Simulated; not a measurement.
## Worked sum: energy of one form of Sr2TaNO3 over another

We look at the energy of one form of Sr2TaNO3 over another. The value is E(A) − E(B), in meV per atom.

A: Sr2TaNO3 (I4mm), 7 atoms in the cell; this is a structure built by hand that this text hasn't matched to a measured one.
```yaml
crystal:
  lattice:
    - [0.00000, -3.99626, 0.00000]
    - [3.99626, 0.00000, 0.00000]
    - [-1.99813, 1.99813, 6.61030]
  atoms:
    - { symbol: Ta, position: [0.99055, 0.99055, 0.98109] }
    - { symbol: O, position: [0.50656, 0.00656, 0.01312] }
    - { symbol: O, position: [0.00656, 0.50656, 0.01312] }
    - { symbol: O, position: [0.16060, 0.16060, 0.32120] }
    - { symbol: N, position: [0.84611, 0.84611, 0.69222] }
    - { symbol: Sr, position: [0.34167, 0.34167, 0.68335] }
    - { symbol: Sr, position: [0.64796, 0.64796, 0.29591] }
```

B: Sr2TaNO3 (Immm), 7 atoms in the cell; this is a cell from a database of computed structures that this text hasn't matched to a measured one.
```
Sr2TaNO3
1.0
    4.03525     0.00000     0.00000
    0.00000    -4.08812     0.00000
   -2.01762     2.04406    -6.35614
Sr Ta N O
2 1 1 3
Cartesian
  2.01762  -2.04406  -1.84339
  0.00000   0.00000  -4.51275
  0.00000   0.00000   0.00000
  0.00000  -2.04406   0.00000
  2.01762  -2.04406  -4.31151
  0.00000   0.00000  -2.04463
  2.01762   0.00000   0.00000
```

Method: PAW, neutral cells at 0 K with nuclei at rest, on structures from PBE. The program runs with its default PAW set. Other levels take these structures. The lattices are those relaxed with PBE, so at other levels the solids can be strained, which adds to the spread. A dispersion term (D3(BJ), or D4 for r2SCAN) was computed beside these levels and is taken off wherever the name lacks it. Spin-orbit coupling is left out.

Total energies of the cells in eV, at zero smearing width. They compare only within one column; the weights balance every element.

```json
[
 {"cell": "A: Sr2TaNO3 (I4mm)", "atoms": "7", "weight": "+1", "r2SCAN": "-19156.38166", "PBE+D3(BJ)": "-19118.45419"},
 {"cell": "B: Sr2TaNO3 (Immm)", "atoms": "7", "weight": "−1", "r2SCAN": "-19156.54008", "PBE+D3(BJ)": "-19118.66484"}
]
```

r2SCAN: (-19156.38166) − (-19156.54008) = 0.158 eV; dividing by 7 atoms gives 23 meV/atom.

PBE+D3(BJ): (-19118.45419) − (-19118.66484) = 0.211 eV; dividing by 7 atoms gives 30 meV/atom.

What follows from the r2SCAN value: Against the thermal energy at 300 K, k_BT = 25.9 meV, the difference of 22.6 meV per atom is 0.87 k_BT. To turn the order at 1000 K, where k_BT = 86.2 meV, the higher one would need 0.26 k_B per atom more entropy.
